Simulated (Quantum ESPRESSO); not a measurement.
**Habitual settings against a tight run: Ni₃Al (Pm-3m, 4 atoms in the cell)**

Self-consistent single point.

```
CELL_PARAMETERS angstrom
      3.51931     0.00000     0.00000
      0.00000     3.51931     0.00000
      0.00000     0.00000     3.51931
ATOMIC_POSITIONS crystal
  Al 0.00000 0.00000 0.00000
  Ni 0.00000 0.50000 0.50000
  Ni 0.50000 0.00000 0.50000
  Ni 0.50000 0.50000 0.00000
```
Moments meant for the start (each program seeds them in its own way; μB, in the order of the atoms Al Ni Ni Ni): 0.0 0.5 0.5 0.5.

Method of the run: PBE, PSlibrary PAW (PBE) pseudopotentials (plane waves; Quantum ESPRESSO).

Base settings: ecutwfc = 50 Ry; ecutrho = 300 Ry; occupations = smearing; smearing = methfessel-paxton; degauss = 0.0099958 Ry; nspin = 2; potentials = {Al: Al.pbe-n-kjpaw_psl.1.0.0.UPF, Ni: Ni.pbe-n-kjpaw_psl.1.0.0.UPF}; K_POINTS = automatic 12 12 12 0 0 0; conv_thr = 1e-09 Ry; mixing_beta = 0.3.

Tight run (finer mesh or higher cutoff; not a proven limit): ecutwfc: 50 Ry → 70 Ry; ecutrho: 300 Ry → 420 Ry; conv_thr: 1e-09 Ry → 7.3e-11 Ry; K_POINTS: automatic 12 12 12 0 0 0 → automatic 17 17 17 0 0 0. It gave Fermi level (on the code's own zero) 13.17 eV; pressure 8.36 GPa; size of the cell's spin moment 0.77 μB; site moments (μB, in the program's spheres or projections) Al -0.02, Ni 0.28, Ni 0.28, Ni 0.28.

Quick runs, as changes from the base:
- A: ecutwfc: 50 Ry → 35 Ry; ecutrho: 300 Ry → 210 Ry; smearing: methfessel-paxton → marzari-vanderbilt; degauss: 0.0099958 Ry → 0.0147 Ry; K_POINTS: automatic 12 12 12 0 0 0 → automatic 8 8 8 0 0 0
- B: ecutwfc: 50 Ry → 25 Ry; ecutrho: 300 Ry → 150 Ry; smearing: methfessel-paxton → fermi-dirac; K_POINTS: automatic 12 12 12 0 0 0 → automatic 2 2 2 1 1 1
- C: ecutwfc: 50 Ry → 35 Ry; ecutrho: 300 Ry → 210 Ry; smearing: methfessel-paxton → marzari-vanderbilt; degauss: 0.0099958 Ry → 0.019992 Ry; K_POINTS: automatic 12 12 12 0 0 0 → automatic 4 4 4 0 0 0

Energies are extrapolated to zero smearing width, which holds to low order in the width alone (under cold and Methfessel-Paxton smearing the free energy itself is taken).

Dashes: time of B, under 30 s.

The count of work is k-points × plane waves × bands × iterations; it is no time. Core times come from one kind of shared machine and are given to one figure; runs under 30 s give none.

The starting cell has typed, rounded lattice constants, without a prior relaxation at this level. Its lattice was rescaled by a random factor within 2.5 % of one. The magnetic order is the one reached from the typed start; others were not searched systematically. Runs B and C lost their moments and ended non-magnetic, while A and the tight run stayed ferromagnetic. C has the same cutoff as A and a coarser mesh, so its smaller energy miss is no sign of better convergence. In the base run, with a pressure of about 8 GPa the cell is away from its equilibrium volume at this level.

```tsv
run	energy less tight (meV/atom)	pressure less tight (GPa)	size of the net moment less tight (μB/atom)	count of work / tight	core time / tight (rough)
A	52.2	0.11	0.01	0.072	0.2
B	1098.2	-84.33	-0.19	0.0010	–
C	36.5	-0.69	-0.19	0.023	0.1
```

Among the runs at the tight run's level, the energy misses run from 36.5 to 1098.2 meV/atom.

Left out of this page: 2 runs of the series outside the window shown, repeating another row's setting, or not comparable.
